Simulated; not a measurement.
**KZnF3, response to strain**

Take KZnF₃ in the cubic perovskite structure (space group Pm-3m, No. 221; a = 4.052 Å) as the base. Axes: x, y, z lie along the cube axes.

Strains are applied to the cell and any free atomic positions relax; under biaxial strain the out-of-plane vector relaxes too.

All numbers come from plane-wave PAW DFT at the PBEsol level (unnamed code 420 eV), no spin-orbit coupling.

| biaxial strain, plane normal [001], relaxed out of plane (%) | out-of-plane strain (%) |
|---|---|
| -3 | 2.55 |
| -2.4 | 2.00 |
| -1.8 | 1.47 |
| -0.6 | ? |
| 0 | 0.00 |

**Question.** Fit ε⊥ = −νε + γε² (strains in %) to the rows shown and predict the withheld row.

**Answer.** Least squares on the printed values gives ν = 0.77 (the biaxial Poisson response) and γ = 0.028 (largest residual 0.00 %); this predicts 0.47 %, and the run gives 0.47 %, in agreement.

No phonon test of stability was made. Many cubic perovskites are stable only at high temperature; tilts and polar distortions were not tested.
